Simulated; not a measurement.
KNbO3 under load (space group P4mm), the program with PBEsol with spin-orbit coupling, rigid bands. Condition of this run: hydrostatic pressure 5 GPa (the target of the relaxation). Band gap 1.60 eV, N_c = 2.02e19 cm⁻³ and N_v = 1.70e20 cm⁻³ at 300 K, conductivity masses along y (a = (3.94, 0.00, 0.00) Å; b = (0.00, 3.94, 0.00) Å; c = (0.00, 0.00, 3.99) Å) of 0.274 mₑ (electrons) and 1.17 mₑ (holes). Take k_BT = 0.02585 eV.

Question: Find the intrinsic carrier density and the intrinsic Fermi level.

Answer: n_i = √(N_c N_v) exp(−E_g/2k_BT) = 5.86e19 × exp(−30.95) = 2.1e6 cm⁻³. The level lies (k_BT/2) ln(N_v/N_c) = 28 meV from mid-gap (positive towards the conduction band). Each 0.1 eV added to the gap lowers n_i by a factor of 6.9.

Question: What built-in voltage has an abrupt junction with N_A = 1e16 and N_D = 1e18 cm⁻³, all dopants ionised?

Answer: V_bi = E_g/e − (k_BT/e) ln(N_c N_v/(N_A N_D)) = 1.60 − 0.02585 × 12.75 = 1.27 V, for the computed gap.

Question: What thermal injection velocity √(2k_BT/πm) limits a ballistic channel along the direction named?

Answer: 1.03e7 cm/s for electrons and 4.97e6 cm/s for holes, a ratio of √(m_h/m_e) = 2.07, for dilute carriers.

The cell is held in the tetragonal phase, though KNbO3 is orthorhombic at room temperature and ambient pressure. Rigid bands with the computed gap, which PBEsol puts far too low, so that the real n_i is lower by many orders of magnitude and the real V_bi is higher; masses take one relaxation time for all states.
